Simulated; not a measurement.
**SnO under a change: tensor shear ε_yz = +1.38 %**

Take SnO in the litharge type structure (space group P4/nmm, No. 129; a = 3.836 Å, c = 4.757 Å; layered, stacked along the Cartesian z axis) as the base. Axes: x, y, z lie along a, b, c of the conventional cell.

It is then changed as follows: tensor shear ε_yz = +1.38 % (engineering shear γ = 0.0276); the atoms relax in the strained cell.

Method: DFT with PBE-D3(BJ), PAW potentials and a 420 eV plane-wave cutoff, scalar-relativistic without spin-orbit coupling, earlier PAW set. Settings: 12×12×10 k-points, 0.05 eV Fermi–Dirac smearing.

* **Volume per atom**: 17.50 Å³ (base 17.50 Å³)
* **Space group**: P2_1/m (No. 11) (base P4/nmm (No. 129))
* **Shortest interatomic distance**: 223.8 pm (base 224.1 pm)
* **Energy relative to the base (free energy F)**: +1.2 meV/atom
* **Pressure (mean of the normal stresses, compression positive)**: 0.1 GPa (base 0.0 GPa)
* **Band gap**: zero (base zero)
* **Largest internal atomic displacement**: 0.024 Å
* **Stress (xx, yy, zz, yz, xz, xy; compression positive)**: (0.0, 0.1, 0.1, -0.8, 0.0, 0.0) GPa (rough)

Final structure:

```
SnO
1.0
    3.83618     0.00000     0.00000
    0.00000     3.83618     0.05294
    0.00000     0.06565     4.75736
Sn O
2 2
Cartesian
  1.91809  -0.00837   1.15778
  0.00000   1.99212   3.62605
  0.00000  -0.00424  -0.00043
  1.91809   1.92234   0.02690
```

Without a gap, meshes like the base's 12×12×10 leave anisotropic stresses uncertain by several tenths of a GPa, and small strain energies with them. Whether these cells are dynamically stable was not tested. The final runs are not spin-polarised. The zero or small gap of SnO can change with the level of theory.
